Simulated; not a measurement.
Base system: ZrC in the rock salt structure (space group Fm-3m, No. 225; a = 4.7088 Å; relaxed with 0.1 eV smearing). Axes: x, y, z lie along the cube axes.

Method: plane-wave PAW DFT at the PBE level (unnamed code 420 eV), spin-orbit coupling left out.

Strains are applied to the cell and any free atomic positions relax; under biaxial strain the out-of-plane vector relaxes too.

One change was made to it. Results:

The shortest interatomic distance grows by 0.005 Å to 2.359 Å; the energy rises by 0.7 meV/atom.

Problem. Which of these changes matches the shifts?
(A) biaxial strain −2.08 %, plane normal [111], relaxed out of plane
(B) biaxial strain +1.67 %, plane normal [111], relaxed out of plane
(C) biaxial strain +0.42 %, plane normal [111], relaxed out of plane
(D) biaxial strain −1.25 %, plane normal [111], relaxed out of plane

Solution. C, biaxial strain +0.42 %, plane normal [111], relaxed out of plane. For comparison, the energy relative to the base in the other runs: biaxial strain −2.08 %, plane normal [111], relaxed out of plane gives +18 meV/atom; biaxial strain −1.25 %, plane normal [111], relaxed out of plane gives +6.3 meV/atom; biaxial strain +1.67 %, plane normal [111], relaxed out of plane gives +11 meV/atom.

Whether these cells are dynamically stable was not tested. All final runs are without spin polarisation.
